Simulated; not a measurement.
Output of an unnamed-code run (abridged):

```
WARN output.stress: scf.convergence.dr2_threshold = 1e-7 eV (the SCF's general default) is looser than the 3e-10 eV advised for a printed stress (1e-10 eV for …
WARN output.stress: scf.exx.energy_threshold = 1e-6 eV is looser than the 3e-8 eV advised for a stress under a hybrid functional (1e-8 eV for each atom of the …
WARN dft: RAYON_NUM_THREADS=1 ignored (pool sized by the plan → 1); use --threads N
Pseudopotentials: kind: paw
Pseudopotential: Zr, paw, valence charge 12
Pseudopotential: S, paw, valence charge 6
davidson cushion auto → on  (no smearing: the cushion is to keep the highest requested band from converging to the state above it …
Crystal: 3 atoms, lattice volume = 71.289 Å³
Basis set: ecut = 420 eV, 1389 PW (Γ), exchange–correlation on 50×50×90 points (8 copies of the dense FFT grid, shifted against one another)
Bands: 16, of which v1, the nominal top of the filled ones, is band 12 counted from 1 (11 counted from 0)
Symmetry: 1 space group operations
Space group: P1 (ITA 1), of the structure as read, at distance tolerance 4.1e-5 Å
k-points: 38 of 75 (time reversal used)
PAW frozen core: Zr, regenerated for the run's functional, and the local potential with it
PAW frozen core: S, regenerated for the run's functional, and the local potential with it
Initial density: superposition of atomic densities (chi_scale 0.1, normalization cell, long waves kept (reshape's long-wave potential 0.06 eV rms))
Initial wavefunctions: pseudopotential atomic-orbital guess
Eigensolver: davidson
Functional: x = pbe(κ = 0.804, μ = 0.2195149727645171), c = pbe(β = 0.06672455060314922), warm-up for x = 0.75 pbe(κ = 0.804, μ = 0.2195149727645171) + 0.25 exact, c = pbe(β = 0.06672455060314922)
   [... inner SCF lines left out ...]
SCF 1 stopped early in 7 iterations: F = -5992.498233 eV  dr2 = 9.77e-5
Functional: x = 0.75 pbe(κ = 0.804, μ = 0.2195149727645171) + 0.25 exact, c = pbe(β = 0.06672455060314922)
Exchange kernel: α = 0.2500, full range, Wigner–Seitz truncation, v(0) = 10529.2646 eV·Å³, q-mesh 5×5×3, nearest image of the exchange supercell L = 18.12 Å, …
SCF 2 stopped early in 6 iterations: F = -5996.277225 eV  dr2 = 6.67e-6
hybrid outer 1: dexx = +2.060e-2 eV, tail = 2.48e-5 eV
Exchange kernel: α = 0.2500, full range, Wigner–Seitz truncation, v(0) = 10529.2646 eV·Å³, q-mesh 5×5×3, nearest image of the exchange supercell L = 18.12 Å, …
SCF 3 converged in 7 iterations: F = -5996.277196 eV  dr2 = 5.56e-10
hybrid outer 2: dexx = +2.128e-6 eV, tail = 4.74e-9 eV, Δε = 1.66e-3 eV (about 2.44e-5 eV left of the loop's levels), ΔF = 1.08e-2 eV/Å (tail 6.40e-4)
hybrid SCF converged: 2 outer / 13 inner (+7 warm-up), last move |dexx| = 2.13e-6 eV, tail = 4.74e-9 eV
Stability not checked (fock_operator)
Free energy (F): -5996.277196 eV
Frozen-core exchange: fock
Harris-Foulkes:  -5996.277196 eV  (|F-HF|=3.00e-10)
Internal energy: -5996.277196 eV  (E = F + TS)
E sigma→0 (E₀):  -5996.277196 eV
Fermi energy:    5.511818 eV
--- Per-component energies (eV) ---
  E_band       = -229.072417
  E_kinetic    = 526.467880
  E_local      = -1396.111656  (includes V_loc(G=0)·N_el)
  E_nonlocal   = 140.192593
  E_hartree    = 503.770680
  E_xc         = -257.445399
  E_vxc        = -270.300976  (∫ρ·V_xc dr)
  E_exx        = -64.067916  (= α·E_x^exact, valence–valence)
  E_paw        = -4195.657152  (= ΣΔE_a)
  E_vpaw       = -108.725349  (= ΣTr[D̂ρ^β])
  E_aug_tail   = -0.000024  (compensation charges beyond the density's cutoff)
  E_ewald      = -1252.869234
  E_core_change = -0.556969  (= ΣΔE_core)
  E_smearing   = -0.000000  (= −TS)
  E_closure    = 0.000000  (closes the sum)
  Σ components = -5996.277196   (vs F -5996.277196, Δ=0.00e0)
--- Forces (eV/Å), atoms counted from 1 ---
  atom   1  Zr     0.21101316     0.33091832    -1.18411697
  atom   2  S     -0.03109286     0.61194851     0.21624772
  atom   3  S     -0.17993414    -0.94288337     0.96781672
  max |Σ_I F_I| component: 5.25e-5 eV/Å
--- Stress (GPa, compression-positive) ---
        3.415031       0.255190      -0.447275
        0.255190      -0.726317      -4.766030
       -0.447275      -4.766030       2.921229
  P = ⅓ Tr σ = 1.8700 GPa (18.700 kbar)
  The stress holds the Pulay correction. Without it, at fixed plane waves, as pw.x and ABINIT print it: P = 1.8459 GPa
--- Band table (eV; the first three rows and the last of 38) ---
  k-point 0: bands = ["-46.8762", "-23.5549", "-23.3850", "-23.3686", "-8.5640", "-6.8785", "0.7747", "2.0985", "2.3786", "5.3056", "5.3315", "5.5118", "8.6556", "8.9469", "9.8414", "11.8868"]
  k-point 1: bands = ["-46.8762", "-23.5551", "-23.3851", "-23.3686", "-8.4414", "-7.0822", "1.4070", "2.1070", "2.4001", "4.3012", "5.2732", "5.3252", "8.6320", "8.9276", "10.1039", "12.1200"]
  k-point 2: bands = ["-46.8692", "-23.5398", "-23.4660", "-23.4071", "-8.1802", "-6.9440", "1.2555", "2.0110", "2.2495", "3.5469", "4.6712", "5.3864", "8.8826", "9.5527", "10.2936", "11.7488"]
  k-point 37: bands = ["-46.8592", "-23.6204", "-23.5008", "-23.4449", "-7.5263", "-7.1203", "1.5364", "1.7382", "2.8361", "3.2190", "3.4856", "4.5844", "9.1031", "9.8163", "10.5987", "11.7359"]
```

The structure:

```
CELL_PARAMETERS angstrom
      3.69138     0.00000     0.00000
     -1.84569     3.19683     0.00000
      0.00000     0.00000     6.04108
ATOMIC_POSITIONS crystal
  Zr 0.98429 0.97962 0.00619
  S  0.65835 0.31151 0.76406
  S  0.35735 0.70887 0.22974
```

**Question.** Write an input that gives this output.

**Answer.** Other spellings and defaults could give the same log, and not every line can be read from it. The input that was run (DFT, PBE0, plane waves, PAW files made with PBE):

Unnamed-code input:
```yaml
crystal:
  lattice:
    - [3.691380, 0.000000, 0.000000]
    - [-1.845690, 3.196829, 0.000000]
    - [0.000000, 0.000000, 6.041080]
  atoms:
    - { symbol: Zr, position_ang: [-0.020365, -0.065151, 0.037412] }
    - { symbol: S, position_ang: [1.855275, 0.995854, 4.615778] }
    - { symbol: S, position_ang: [0.010781, 2.266127, 1.387890] }
basis:
  ecutwfc: 420.0
kpoints:
  mp_grid: { grid: [5, 5, 3] }
hamiltonian:
  xc: pbe0
  pseudopotentials: { paw: { folder: ./paw }, kind: paw }
scf:
  occupations: { method: fixed }
output:
  forces: true
  eigenvalues: true
  stress: true
```

The starting cell comes from a database of computed structures (which also holds hypothetical and non-ambient phases and stackings), without a prior relaxation at this level. Its atoms were displaced at random from the sites of space group no. 164. Forces in this geometry exceed 1 eV/Å. The unnamed code's pressure includes its estimate of the finite-basis (Pulay) stress. Another mesh or the band path of this cell gives a smaller gap, so this value is not converged in the mesh.

The unnamed code is an electronic-structure program.
